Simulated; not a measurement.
Base system: Bi2Se3 (space group R-3m, No. 166; a = 4.145 Å, c = 29.266 Å (hexagonal axes)).

Level of theory: r2SCAN+rVV10/PAW, scalar-relativistic without spin-orbit coupling.

For the base:

- Gap between the host's bands = 0.60 eV
- Gap character = direct at Γ

Now apply this change: 0.290 holes added to each primitive cell (one Bi2Se3 formula unit, a third of the hexagonal cell), a density of 2.0×10^21 cm⁻³, with a uniform compensating background at fixed cell and a 300 K Fermi–Dirac width.

**Question.** How does this affect the Fermi level from band edge?

**Answer.** The Fermi level relative to the doped band's edge (positive inside the band; to 0.05 eV) comes out as +0.45 eV.

**Question.** Estimate the effect on the gap between the host's bands.

**Answer.** The gap between the host's bands grows by about 0.07 eV from 0.60 eV.

**Question.** Predict the new largest internal atomic displacement.

**Answer.** The largest internal atomic displacement comes out as 0.016 Å.

**Question.** What happens to the gap character?

**Answer.** The gap character remains direct at Γ.

Charged cell with a jellium background: band edges are those of the host's band count, energies are not comparable with the neutral cell, and many-body gap narrowing is missing. With Bi present, leaving out spin-orbit coupling can change the band edges. Stability against distortions was not tested.
